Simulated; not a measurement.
# A computed series for Ca: response to strain

Base system: Ca in the fcc (Cu type) structure (space group Fm-3m, No. 225; a = 5.527 Å; relaxed with 0.1 eV smearing). Axes: x, y, z lie along the cube axes.

Strains are applied to the cell and any free atomic positions relax; under biaxial strain the out-of-plane vector relaxes too.

The values are results of PBE (PAW; 420 eV plane waves; spin-orbit coupling left out), not measurements.

Candidates:
(a) biaxial strain +0.42 %, plane normal [111], relaxed out of plane
(b) biaxial strain −1.67 %, plane normal [111], relaxed out of plane
(c) biaxial strain +2.50 %, plane normal [111], relaxed out of plane

Notes on the quantities. in-plane stress: mean in-plane stress (compression positive).

### Question
Order them by in-plane stress, lowest first.

### Answer
(c) biaxial strain +2.50 %, plane normal [111], relaxed out of plane (-0.9 GPa), (a) biaxial strain +0.42 %, plane normal [111], relaxed out of plane (-0.2 GPa), (b) biaxial strain −1.67 %, plane normal [111], relaxed out of plane (+0.8 GPa)

Stability against distortions was not tested.
